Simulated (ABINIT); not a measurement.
## Short convergence ladders for BN (R3m, 2 atoms in the cell)

```yaml
crystal:
  lattice:
    - [0.00000, 1.79846, 1.79846]
    - [1.79846, 0.00000, 1.79846]
    - [1.79846, 1.79846, 0.00000]
  atoms:
    - { symbol: B, position: [0.00803, 0.00803, 0.00803] }
    - { symbol: N, position: [0.25000, 0.25000, 0.25000] }
```

Base method: PBE, PAW (JTH v2.0 PBE PAW) (plane waves; ABINIT).

Base settings: pseudos = [B.GGA_PBE-JTH.xml, N.GGA_PBE-JTH.xml]; ecut = 26 Ha; pawecutdg = 52 Ha; pawxcdev = 0; occopt = 3; tsmear = 0.02 eV; ngkpt = 4 4 4; nshiftk = 1; shiftk = 0 0 0; potentials = JTH v2.0 PBE PAW.

The count of work is k-points × plane waves × bands × iterations; it is no time. 

**The cutoff for other potential files**

Level: DFT, PBE, plane waves, norm-conserving pseudopotentials (PseudoDojo nc-sr-05 PBE standard).

In this ladder: pseudos = [B.upf, N.upf]; pawecutdg = default; pawxcdev = default; potentials = PseudoDojo nc-sr-05 PBE standard.

The second cell is the first with its lattice scaled by 0.98.

The mesh stays at the base's, so the ladder's end is converged at best in this setting alone.

Only quantities that move along the ladder and can be compared are tabulated.

| ecut | free energy less the last step's (meV/atom) | energy of the compressed cell less the first (meV/atom) | pressure (GPa) | largest difference of a force vector from the last step's (eV/Å) | count of work / last |
|---|---|---|---|---|---|
| 19 Ha | 897.63 | 55.02 | -60.67 | 0.088 | 0.11 |
| 23 Ha | 317.79 | 42.13 | -25.86 | 0.104 | 0.14 |
| 29 Ha | 53.33 | 47.30 | 0.26 | 0.020 | 0.21 |
| 36 Ha | 2.60 | 49.65 | 9.26 | 0.000 | 0.29 |
| 42 Ha | 0.51 | 49.44 | 10.06 | 0.000 | 0.36 |
| 50 Ha | 0.37 | 49.44 | 10.04 | 0.000 | 0.46 |
| 63 Ha | 0.21 | 49.43 | 10.06 | 0.000 | 0.65 |
| 84 Ha | 0.00 | 49.43 | 10.05 | 0.000 | 1.0 |

Coarsest ecut that holds the free energy within 2 meV/atom of the last step, with all finer ones: 42 Ha, at 0.36 of the last step's count of work; the step before is off by 2.6 meV/atom.

Coarsest ecut that holds the forces within 0.005 eV/Å of the last step, with all finer ones: 36 Ha, at 0.29 of the last step's count of work; the step before is off by 0.020 eV/Å.

Coarsest ecut that holds the energy of the compressed cell less the first within 0.5 meV/atom of the last step, with all finer ones: 36 Ha, at 0.29 of the last step's count of work; the step before is off by 2.1 meV/atom.

The energy difference between the two cells stays within 1 meV/atom of the last step's from 36 Ha on, the total only from 42 Ha on: much of the error is common to both cells and cancels.

At the lowest cutoff the pressure lies 70.7 GPa under the last step's, the usual sign of Pulay stress in an incomplete plane-wave basis.

**The density cutoff**

The second cell is the first with its lattice scaled by 0.98.

The mesh stays at the base's, so the ladder's end is converged at best in this setting alone.

Only quantities that move along the ladder and can be compared are tabulated.

| pawecutdg | free energy less the last step's (meV/atom) | energy of the compressed cell less the first (meV/atom) | pressure (GPa) |
|---|---|---|---|
| 26 Ha | -1.02 | 51.06 | 10.86 |
| 32.5 Ha | 1.00 | 50.75 | 10.35 |
| 39 Ha | -0.23 | 50.83 | 10.35 |
| 52 Ha | 0.20 | 50.78 | 10.47 |
| 65 Ha | 0.07 | 50.74 | 10.37 |
| 104 Ha | 0.00 | 50.70 | 10.40 |

Coarsest pawecutdg that holds the energy of the compressed cell less the first within 0.2 meV/atom of the last step, with all finer ones: 32.5 Ha; the step before is off by 0.36 meV/atom.

Coarsest pawecutdg that holds the free energy within 0.5 meV/atom of the last step, with all finer ones: 39 Ha; the step before is off by 1.00 meV/atom.

Coarsest pawecutdg that holds the pressure within 0.1 GPa of the last step, with all finer ones: 32.5 Ha; the step before is off by 0.46 GPa.

The energy difference between the two cells stays within 1 meV/atom of the last step's from 26 Ha on, the total only from 32.5 Ha on: much of the error is common to both cells and cancels.

**The relaxed cell against the cutoff**

On BN (F-43m, 2 atoms in the cell): atoms on their sites.

In this ladder: toldfe = default; tolvrs = 1e-11; ionmov = 3; ntime = 40; tolmxf = 5e-05 Ha/bohr; optcell = 2; dilatmx = 1.08; ecutsm = 0.5 Ha. Moved along: pawecutdg.

The mesh stays at the base's, so the ladder's end is converged at best in this setting alone.

Only quantities that move along the ladder and can be compared are tabulated; the gap is left out on so coarse a mesh.

| ecut | relaxed volume (Å³/atom) | relaxation steps |
|---|---|---|
| 13 Ha | 5.755 | 4 |
| 18 Ha | 6.014 | 8 |
| 22 Ha | 5.961 | 7 |
| 26 Ha | 5.965 | 3 |
| 31 Ha | 5.963 | 4 |
| 39 Ha | 5.965 | 4 |
| 52 Ha | 5.962 | 3 |

Coarsest ecut that holds the relaxed volume within 0.012 Å³/atom of the last step, with all finer ones: 22 Ha; the step before is off by 0.052 Å³/atom.

At the lowest cutoff the cell relaxes to a volume 3.5 % smaller than at the highest.

On the base run: the starting cell has typed, rounded lattice constants, without a prior relaxation at this level. Its lattice was rescaled by up to half a per cent. One atom was moved a little off its site on purpose. In the base run, forces exceed 1 eV/Å. A gap is left out here, as mesh or smearing make it unsure.

Left out of this page: 1 run of the series failed or unconverged.
